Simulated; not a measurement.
```
CELL_PARAMETERS angstrom
     15.50000     0.00000     0.00000
      0.00000    15.50000     0.00000
      0.00000     0.00000     2.39412
ATOMIC_POSITIONS crystal
  Co 0.36765 0.50000 0.50000
  Co 0.45049 0.37355 0.50000
  Co 0.45049 0.62645 0.50000
  Co 0.50387 0.50000 0.00000
  Co 0.58890 0.37575 0.00000
  Co 0.58890 0.62425 0.00000
  Co 0.64244 0.50000 0.50000
```

Computed with PBE (plane waves to 420 eV, PAW). Mesh 1×1×26. Collinear spin, started with parallel moments, and moments remain. It repeats along c; a and b span vacuum. A model structure. It keeps the symmetry and period of its start, so it need not be a minimum against all distortions. No Hubbard term is applied. Fermi–Dirac width 0.05 eV. Buckling under compression is shut out by symmetry and the short period.

**Question.** Say what this body is, and give its properties.

**Answer.** Bare Co wire along [11-20], 7 atoms a period. An idealised model, cut from the bulk lattice.
```
Item                                                           Result
-----------------------------------------------  --------------------
largest distance between nuclei across the axis                4.44 Å
energy over the bulk Co                                +1129 meV/atom
net spin moment                                     12.95 μB a period
PBE gap                                          none (under 0.01 eV)
work function (PBE)                                           4.50 eV
axial stiffness dF/dε                                           99 nN
```
